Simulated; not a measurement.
```yaml
crystal:
  lattice:
    - [7.01030, 0.00000, 0.00000]
    - [0.00000, 6.64665, 0.00000]
    - [0.00000, 0.00000, 27.17215]
  atoms:
    - { symbol: Zn, position: [0.99494, 0.00889, 0.00066] }
    - { symbol: S, position: [0.99215, 0.37519, 0.99982] }
    - { symbol: Zn, position: [0.67172, 0.50889, 0.00066] }
    - { symbol: S, position: [0.67452, 0.87519, 0.99982] }
    - { symbol: Zn, position: [0.49834, 0.00737, 0.06793] }
    - { symbol: S, position: [0.49232, 0.37679, 0.06809] }
    - { symbol: Zn, position: [0.16833, 0.50737, 0.06793] }
    - { symbol: S, position: [0.17435, 0.87679, 0.06809] }
    - { symbol: Zn, position: [0.99989, 0.00654, 0.13658] }
    - { symbol: S, position: [0.99199, 0.37670, 0.13633] }
    - { symbol: Zn, position: [0.66678, 0.50654, 0.13658] }
    - { symbol: S, position: [0.67468, 0.87670, 0.13633] }
    - { symbol: Zn, position: [0.50022, 0.00633, 0.20495] }
    - { symbol: S, position: [0.49162, 0.37641, 0.20495] }
    - { symbol: Zn, position: [0.16644, 0.50633, 0.20495] }
    - { symbol: S, position: [0.17505, 0.87641, 0.20495] }
    - { symbol: Zn, position: [0.99989, 0.00654, 0.27331] }
    - { symbol: S, position: [0.99199, 0.37670, 0.27357] }
    - { symbol: Zn, position: [0.66678, 0.50654, 0.27331] }
    - { symbol: S, position: [0.67468, 0.87670, 0.27357] }
    - { symbol: Zn, position: [0.49834, 0.00737, 0.34197] }
    - { symbol: S, position: [0.49232, 0.37679, 0.34181] }
    - { symbol: Zn, position: [0.16833, 0.50737, 0.34197] }
    - { symbol: S, position: [0.17435, 0.87679, 0.34181] }
    - { symbol: Zn, position: [0.99494, 0.00889, 0.40924] }
    - { symbol: S, position: [0.99215, 0.37519, 0.41008] }
    - { symbol: Zn, position: [0.67172, 0.50889, 0.40924] }
    - { symbol: S, position: [0.67452, 0.87519, 0.41008] }
    - { symbol: Zn, position: [0.50715, 0.99500, 0.48017] }
    - { symbol: Se, position: [0.49736, 0.37238, 0.48162] }
    - { symbol: Zn, position: [0.15952, 0.49500, 0.48017] }
    - { symbol: Se, position: [0.16930, 0.87238, 0.48162] }
    - { symbol: Zn, position: [0.00204, 0.99678, 0.55617] }
    - { symbol: Se, position: [0.99854, 0.37143, 0.55583] }
    - { symbol: Zn, position: [0.66462, 0.49678, 0.55617] }
    - { symbol: Se, position: [0.66813, 0.87143, 0.55583] }
    - { symbol: Zn, position: [0.50085, 0.99732, 0.63030] }
    - { symbol: Se, position: [0.49907, 0.37149, 0.63065] }
    - { symbol: Zn, position: [0.16582, 0.49732, 0.63030] }
    - { symbol: Se, position: [0.16760, 0.87149, 0.63065] }
    - { symbol: Zn, position: [0.00036, 0.99765, 0.70495] }
    - { symbol: Se, position: [0.99955, 0.37187, 0.70495] }
    - { symbol: Zn, position: [0.66631, 0.49765, 0.70495] }
    - { symbol: Se, position: [0.66711, 0.87187, 0.70495] }
    - { symbol: Zn, position: [0.50085, 0.99732, 0.77960] }
    - { symbol: Se, position: [0.49907, 0.37149, 0.77925] }
    - { symbol: Zn, position: [0.16582, 0.49732, 0.77960] }
    - { symbol: Se, position: [0.16760, 0.87149, 0.77925] }
    - { symbol: Zn, position: [0.00204, 0.99678, 0.85373] }
    - { symbol: Se, position: [0.99854, 0.37143, 0.85407] }
    - { symbol: Zn, position: [0.66462, 0.49678, 0.85373] }
    - { symbol: Se, position: [0.66813, 0.87143, 0.85407] }
    - { symbol: Zn, position: [0.50715, 0.99500, 0.92973] }
    - { symbol: Se, position: [0.49736, 0.37238, 0.92827] }
    - { symbol: Zn, position: [0.15952, 0.49500, 0.92973] }
    - { symbol: Se, position: [0.16930, 0.87238, 0.92827] }
```

Values marked by level come from PBE (plane waves to 420 eV, PAW); HSE06 (plane waves to 420 eV, PAW). Geometries and values that name no level are of the first. No spin–orbit coupling; PBE gaps are too small against experiment. Its k-point mesh 4×4×1, Fermi–Dirac width 0.01 eV. HSE06 ran on meshes of its own (3×3×1, 3×3×5); its edges and gaps are taken over the mesh and over extra points off it, mostly where PBE has its edges.

Question: This cell holds two materials in layers. Name them, and give its gap and band alignment.

Answer: A (11-20) superlattice of 7 layers of ZnS and 7 of ZnSe (both in the wurtzite type), in-plane lattice that of ZnSe; the cell holds Zn28S14Se14 (ZnS and ZnSe held in this type, which need not be the stable form). Offsets are the edge of ZnSe less that of ZnS.
```
Quantity                                                                                          Value
----------------------------------------------------------------------  -------------------------------
strain of bulk ZnS held on this lattice, in plane and along the normal  +5.26 and +5.41 %, then -3.25 %
PBE gap of the superlattice over the mesh and listed points off it                              1.24 eV
HSE06 gap of the superlattice over the mesh and listed points off it                            2.32 eV
valence offset, ZnSe less ZnS (PBE)                                                            +0.29 eV
valence offset, ZnSe less ZnS (HSE06 edges on the PBE line-up)                                 +0.35 eV
```
